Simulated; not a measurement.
System: YN (model structure, started from the GeS type, Fm-3m, No. 225, 8 atoms in the cell). Method: r²SCAN0 (PAW).

Run with plane-wave cutoff 520 eV, 4×6×6 k mesh (along the axes of the cell as run), Fermi–Dirac smearing 0.01 eV, scalar-relativistic PAW data made under PBE.

Cell (relaxed with PBEsol):

```cif
data_N4Y4
_chemical_formula_sum 'Y4 N4'
_space_group_name_H-M_alt 'Fm-3m'
_space_group_IT_number 225
_space_group_name_Hall '-F 4 2 3'
_cell_length_a 4.85638
_cell_length_b 4.85638
_cell_length_c 4.85638
_cell_angle_alpha 90.000
_cell_angle_beta 90.000
_cell_angle_gamma 90.000
loop_
_atom_site_label
_atom_site_type_symbol
_atom_site_symmetry_multiplicity
_atom_site_Wyckoff_symbol
_atom_site_fract_x
_atom_site_fract_y
_atom_site_fract_z
_atom_site_occupancy
Y1 Y 4 a 0.00000 0.00000 0.00000 1
N1 N 4 b 0.50000 0.50000 0.50000 1
```

Give the computed band gap and smallest direct gap on the k points sampled.


- band gap: 1.99 eV (on the SCF k mesh)
- smallest direct gap on the k points sampled: 2.01 eV

Note: cell and atoms aren't relaxed at this level (pressure 2.9 GPa).

Spin–orbit coupling is not included.

Computed values are for the static lattice.

The result took around 7 core-minutes (rough).

A model structure was made by putting elements into a prototype or built by hand; here it ended with the formula and space group of a phase in our tables.

The program is an electronic-structure code.
